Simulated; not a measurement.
CsCl-type LiCl (model structure) was calculated with PBE-D3(BJ) (PAW).

Run with plane-wave cutoff 500 eV, 10×10×10 k mesh, gaussian smearing 0.02 eV, scalar-relativistic PAW data made under PBE.

Cell (relaxed at this level):

```xyz
2
Lattice="3.2157 0.0000 0.0000 0.0000 3.2157 0.0000 0.0000 0.0000 3.2157" Properties=species:S:1:pos:R:3 pbc="T T T"
Li     0.0000     0.0000     0.0000
Cl     1.6079     1.6079     1.6079
```

**Question.** Estimate the band gap that the calculation returns.

**Answer.** 
- band gap: 4.63 eV (on the SCF k mesh)

Note: the cell keeps the symmetry of its start, so it can be a saddle point.

A model structure was made by putting elements into a prototype or built by hand; it is no filed structure, need not be a known phase, and can be a saddle point held by its symmetry.
